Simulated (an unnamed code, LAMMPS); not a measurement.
# Si well of 20 atomic layers along [001] in random Si0.5Ge0.5, interfaces one step of a layer

Cell 16.85 × 16.85 × 60.49 Å, Si577Ge215, 792 atoms. Prepared with LAMMPS with Tersoff's 1989 multicomponent potential (SiCGe.tersoff): minimisation of the atoms' positions in a fixed cell, which stays under tension (pressure −3.8 GPa with this potential). 

That structure was relaxed on in the same fixed cell with PBE, support functions at accuracy medium on the grid of 370 eV (unnamed code). Basis: localised support functions (accuracy medium) on a full density matrix. k-points: zone centre alone; occupations: Fermi-Dirac, 0.010 eV; spin polarisation not allowed. Spin-orbit coupling is left out.

Task: What does DFT change in the classical structure?

Result: The energy falls by 0.3 meV an atom over 3 steps; atoms move by 0.012 Å root mean square, 0.04 Å at most.
| quantity | classical minimum | after DFT steps |
|---|---|---|
| 4-fold atoms (%) | 100.0 | 100.0 |
| spread of bond angles (°) | 1.3 | 1.5 |
